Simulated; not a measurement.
Li2Se: biaxial strain −2.50 %, plane normal [111], relaxed out of plane

Base system: Li2Se in the anti-fluorite structure (space group Fm-3m, No. 225; a = 5.945 Å). Axes: x, y, z lie along the cube axes.

Perturbation: compressive biaxial strain of 2.50 % in the plane normal to [111], as in epitaxy on a mismatched substrate; the out-of-plane cell vector and the atoms relax.

The values are results of DFT with PBEsol, PAW potentials and a 420 eV plane-wave cutoff, without spin-orbit coupling, not measurements. Γ-centred 10×10×10 mesh, Fermi–Dirac width 0.05 eV.

```csv
quantity,base,changed,shift
shortest interatomic distance,257.4 pm,252.7 pm,-4.7 pm
energy relative to the base (free energy F),0 meV/atom,+6.0 meV/atom,+6.0 meV/atom
"pressure (mean of the normal stresses, compression positive)",0.0 kbar,15.2 kbar,+15.2 kbar
band gap,2.82 eV,2.71 eV,-0.104 eV
gap character,–,"indirect, Γ → F",–
smallest direct gap,3.36 eV,3.43 eV,+0.07 eV
electron mass,"0.61 mₑ along k, 0.31 mₑ across (at X)","0.61 mₑ along k, 0.30 mₑ across (at X)",–
"valence-band top at Γ (three highest levels, from the VBM)","0.00, 0.00, 0.00 eV","0.00, 0.00, -0.18 eV",–
"valley order (the lowest conduction-band minima on the path, energy above the VBM, named in the base's zone)",X along ⟨100⟩ 2.82 eV; Γ 3.36 eV,X along [010] 2.71 eV; Γ 3.43 eV,–
out-of-plane strain,–,+1.14 %,–
ratio −ε⊥/ε∥,–,0.46,–
mean in-plane stress (compression positive),–,+2.3 GPa,–
```

Masses are band curvatures over ±0.01 Å⁻¹ around the edge. Along k means along the line from Γ to the band edge. Whether these cells are dynamically stable was not tested. k-point labels follow each cell's own Brillouin zone.
